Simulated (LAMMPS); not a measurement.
LAMMPS input (classical MD, pair style eam, the elements' _u3.eam files (universal-3 set of Foiles, Baskes and Daw)):

```
units metal
atom_style atomic
atom_modify map array
boundary p p p
read_data cell.data
pair_style eam
pair_coeff 1 1 Cu_u3.eam
pair_coeff 2 2 Ag_u3.eam
pair_coeff 3 3 Au_u3.eam
pair_coeff 4 4 Ni_u3.eam
pair_coeff 5 5 Pd_u3.eam
pair_coeff 6 6 Pt_u3.eam
mass 1 63.5460
mass 2 107.8682
mass 3 196.9666
mass 4 58.6934
mass 5 106.4200
mass 6 195.0840
neighbor 1.5 bin
neigh_modify every 1 delay 0 check yes one 6000 page 200000
timestep 0.002
compute xu all property/atom xu yu zu
thermo_style custom step temp pe etotal enthalpy press vol lx ly lz
thermo_modify norm no flush no
thermo 1000
velocity all create 932.5 79931 dist gaussian mom yes
fix md0 all npt temp 932.5 2984 0.1 iso 30000 30000 1.0 drag 2.0
run 1500
unfix md0
fix md0 all npt temp 2984 2984 0.1 iso 30000 30000 1.0 drag 2.0
run 1000
unfix md0
fix md0 all npt temp 2984 2984 0.1 iso 30000 30000 1.0
run 3000
unfix md0
fix md0 all nvt temp 2240 2240 0.1
run 2000
unfix md0
fix md0 all npt temp 2240 2240 0.1 iso 0 0 1.0
run 7500
unfix md0
change_box all z delta -30 30 units box
fix mom all momentum 100 linear 1 1 1
fix md0 all nvt temp 2240 2240 0.1
run 7500
unfix md0
fix md0 all nvt temp 2240 2240 0.5
run 50000
unfix md0
```

The data file holds a periodic fcc crystal of Au with 75 % of Au sites Pt, 2352 atoms. The run melts it, then adds vacuum along z, which leaves a free-standing liquid film at 2240 K.

Task: What does the simulation give for the surface tension, the excess potential energy of the surface?

Result: surface tension: 0.76 ± 0.03 N/m; excess potential energy of the surface: 0.94 J/m².
